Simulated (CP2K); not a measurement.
A user runs CP2K on a (001) slab of NaF (cut from a parent of space group no. 225; 8 atoms in the cell) and asks whether the run is sound. The aim is a self-consistent single point with DFT LDA (Pade form), GPW, DZVP-MOLOPT-SR-GTH basis, GTH-PADE potentials (GTH_POTENTIALS).

Cell that was meant: a = 3.1694 Å, b = 4.4822 Å, c = 22.8577 Å, α = 90.00°, β = 90.00°, γ = 135.00°.

Part of the input:

```
    &END MGRID
    &SCF
      SCF_GUESS ATOMIC
      EPS_SCF 0.01
      MAX_SCF 100
      ADDED_MOS 11
      &DIAGONALIZATION
```

Output, abridged:

```
 GLOBAL| Method name                                                        CP2K
   [... lines left out ...]
                        No outer SCF

 Extrapolation method: initial_guess

 Number of electrons:                                                         64
 Number of occupied orbitals:                                                 32
 Number of molecular orbitals:                                                43

 Number of orbital functions:                                                 88
 Number of independent orbital functions:                                     88
 SCF WAVEFUNCTION OPTIMIZATION

  Step     Update method      Time    Convergence         Total energy    Change
     1 NoMix/Diag. 0.20E+00      -     0.91452677      -288.2562432189 -2.88E+02
     2 Broy./Diag. 0.20E+00      -     0.02804205      -281.7768543793  6.48E+00
     3 Broy./Diag. 0.20E+00      -     0.05624806      -285.0099379964 -3.23E+00
     4 Broy./Diag. 0.20E+00      -     0.00570482      -287.7536482771 -2.74E+00
  *** SCF run converged in     4 steps ***

  Overlap energy of the core charge distribution:               0.00000000000000
  Self energy of the core charge distribution:               -760.78821010928255
  Core Hamiltonian energy:                                    209.47220163174208
  Hartree energy:                                             309.99027782359605
  Exchange-correlation energy:                                -46.42791762317081
  Electronic entropic energy:                                  -0.00000000000000
  Fermi energy:                                                -0.10943223167007

  Total energy:                                              -287.75364827711519
  Total energy (extrapolated to T->0):                       -287.75364827711519

   [... lines left out ...]
 STRESS|                        x                   y                   z
 STRESS|      x       -3.67966597043E+04  -3.21404493351E+02  -3.84291646290E-07
 STRESS|      y       -3.21404493351E+02  -3.69308717082E+04  -4.02388975998E-07
 STRESS|      z       -3.84291646290E-07  -4.02388975998E-07  -2.95477786295E+04
 STRESS| 1/3 Trace                                            -3.44251033473E+04
```

Problem. Is this run sound? If not, what is wrong?

Solution. The run is not sound. The fault is a convergence threshold that is too loose. A loop that stops early leaves an energy error of second order in the density error, but errors of first order in forces and stress. To fix it, tighten the threshold. The run converged in 4 iterations without an error; against the sound input the free energy rises by 22.6 meV/atom (taken from CP2K's closing energy line, -288.1825 hartree, which is among the lines left out; the total energy printed after the last SCF step, -287.7536 hartree, is much further off), the largest force goes from 0.046 to 0.626 eV/Å and the gap on the mesh goes from 6.026 to 6.809 eV.

An input that runs soundly differs in these lines (not the only fix; some lines may just follow from the change or write a value another way):
```diff
-      EPS_SCF 0.01
+      EPS_SCF 1E-6
```

With that input, the run converged in 32 iterations: free energy E − TS -7842.0257 eV; top of the valence band (on the code's own zero) -4.08 eV; gap on the k-point mesh 6.03 eV; largest force (vector length) 0.046 eV/Å (DFT LDA (Pade form), GPW, DZVP-MOLOPT-SR-GTH basis, GTH-PADE potentials (GTH_POTENTIALS)).

On the sound input: the starting cell comes from a database of computed structures (which also holds hypothetical and non-ambient phases and stackings), without a prior relaxation at this level. The slab is cut from that crystal, and its faces are unrelaxed. Its lattice was rescaled in the plane by a random factor within 2.5 % of one. Spin polarisation is off, which suits this closed-shell ionic slab; a gap of a slab can lie between surface states. Values carry the incompleteness of an atom-centred basis.
